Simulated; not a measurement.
System: LaBr3 (P6₃/m, No. 176). Method: PBE-D4 (plane waves, PAW).

Numerical settings: plane-wave cutoff 500 eV, scalar-relativistic PAW data made under PBE.

Computed at the level's own relaxed cell.

Problem. Give the computed equilibrium volume per atom, equilibrium lattice constant a and lattice parameter c.

Solution. 
equilibrium volume per atom: 30.75 Å³/atom
equilibrium lattice constant a: 7.948 Å
lattice parameter c: 4.497 Å

Spin–orbit coupling is not included.

The computed numbers hold no vibrational or temperature effects.

It cost roughly 60 core-seconds of CPU time.

The program is an electronic-structure code.
